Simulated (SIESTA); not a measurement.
**Converging the k-point mesh: HgTe (R3m, 2 atoms in the cell)**

```
CELL_PARAMETERS angstrom
      0.00000     3.21385     3.21385
      3.21385     0.00000     3.21385
      3.21385     3.21385     0.00000
ATOMIC_POSITIONS crystal
  Hg 0.00449 0.00449 0.00449
  Te 0.25000 0.25000 0.25000
```

Method: GGA PBEsol, numerical atomic orbitals DZP, PseudoDojo PBEsol standard norm-conserving potentials (rewritten from UPF to PSML) (SIESTA 5.4.2).

Base settings: XC.functional = GGA; XC.authors = PBEsol; potentials = PseudoDojo PBEsol standard; PAO.BasisSize = DZP; PAO.EnergyShift = 0.01 Ry; MeshCutoff = 300 Ry; kgrid.MonkhorstPack = 7 7 7; OccupationFunction = FD; ElectronicTemperature = 116.05 K; MaxSCFIterations = 150.

The second cell is the first with its lattice scaled by 0.98.

Only quantities that move along the ladder and can be compared are tabulated.

Core times come from one kind of shared machine, to one figure; runs under 30 s give none.

The starting cell has typed, rounded lattice constants, without a prior relaxation at this level. Its lattice was rescaled by up to half a per cent. One atom was moved a little off its site on purpose. Spin-orbit coupling is off. Real HgTe is a zero-gap semimetal with inverted bands, so the gap tabulated here belongs to this level and this distorted cell, not to the material. Values carry the incompleteness of an atom-centred basis.

Steps (kgrid.MonkhorstPack): 2 2 2; 3 3 3; 4 4 4; 5 5 5; 6 6 6; 7 7 7; 8 8 8; 9 9 9; 10 10 10; 12 12 12; 13 13 13; 14 14 14; 16 16 16; 17 17 17; 19 19 19.

**Question.** What is the coarsest kgrid.MonkhorstPack that holds the energy of the compressed cell less the first within 1 meV/atom of the last step, with all finer ones?

**Answer.** 6 6 6; the step before is off by 1.6 meV/atom.

**Question.** What is the coarsest kgrid.MonkhorstPack that holds the forces within 0.01 eV/Å of the last step, with all finer ones?

**Answer.** 4 4 4; the step before is off by 0.014 eV/Å.

**Question.** What is the coarsest kgrid.MonkhorstPack that holds the free energy within 2 meV/atom of the last step, with all finer ones?

**Answer.** 8 8 8; the step before is off by 2.2 meV/atom.

| kgrid.MonkhorstPack | free energy less the last step's (meV/atom) | energy of the compressed cell less the first (meV/atom) | pressure (GPa) | largest difference of a force vector from the last step's (eV/Å) | gap on the mesh (eV) | core time / last (rough) |
|---|---|---|---|---|---|---|
| 2 2 2 | 758.50 | 72.19 | 3.92 | 0.062 | 0.198 | – |
| 3 3 3 | 155.49 | 26.27 | 0.25 | 0.014 | 0.331 | – |
| 4 4 4 | 42.05 | 15.26 | -0.62 | 0.005 | 0.367 | – |
| 5 5 5 | 13.73 | 12.05 | -0.87 | 0.003 | 0.379 | – |
| 6 6 6 | 5.15 | 11.04 | -0.95 | 0.002 | 0.384 | – |
| 7 7 7 | 2.15 | 10.68 | -0.97 | 0.001 | 0.386 | – |
| 8 8 8 | 0.99 | 10.55 | -0.98 | 0.001 | 0.387 | – |
| 9 9 9 | 0.48 | 10.50 | -0.99 | 0.000 | 0.387 | – |
| 10 10 10 | 0.25 | 10.48 | -0.99 | 0.000 | 0.388 | – |
| 12 12 12 | 0.08 | 10.47 | -0.99 | 0.000 | 0.388 | – |
| 13 13 13 | 0.05 | 10.47 | -0.99 | 0.000 | 0.388 | 0.4 |
| 14 14 14 | 0.03 | 10.47 | -0.99 | 0.000 | 0.388 | 0.5 |
| 16 16 16 | 0.01 | 10.48 | -0.99 | 0.000 | 0.388 | 0.7 |
| 17 17 17 | 0.01 | 10.48 | -0.99 | 0.000 | 0.388 | 0.7 |
| 19 19 19 | 0.00 | 10.48 | -0.99 | 0.000 | 0.388 | 1 |

The energy difference between the two cells stays within 1 meV/atom of the last step's from 6 6 6 on, the total only from 8 8 8 on: much of the error is common to both cells and cancels.
